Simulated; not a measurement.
TiS₂ (P-3m1, No. 164, 3 atoms in the cell; start COD 2106942), treated with r²SCAN+rVV10 (plane waves, PAW).

Numerical settings: plane-wave cutoff 560 eV, 18×18×6 k mesh (along the axes of the cell as run), Fermi–Dirac smearing 0.05 eV, no spin polarisation, scalar-relativistic PAW data made under PBE.

Cell (relaxed at this level):

Space group P-3m1 (No. 164); a = b = 3.410 Å, c = 5.741 Å, α = β = 90.00°, γ = 120.00°

| atom | site | symmetry | x | y | z |
|---|---|---|---|---|---|
| Ti | 1a | -3m. | 0.0000 | 0.0000 | 0.0000 |
| S | 2d | 3m. | 0.6667 | 0.3333 | 0.2449 |

Question: Estimate the band gap and smallest direct gap on the k points sampled that the calculation returns.

Answer: 
* **band gap**: 0.13 eV (under three smearing widths, so not firm)
* **smallest direct gap on the k points sampled**: 0.61 eV

Note: the relaxation could not lower the start's symmetry, so a distorted cell can lie lower.

Static lattice: no zero-point or thermal effects.

Computing time: very roughly 100 core-seconds.

The program is an electronic-structure code.
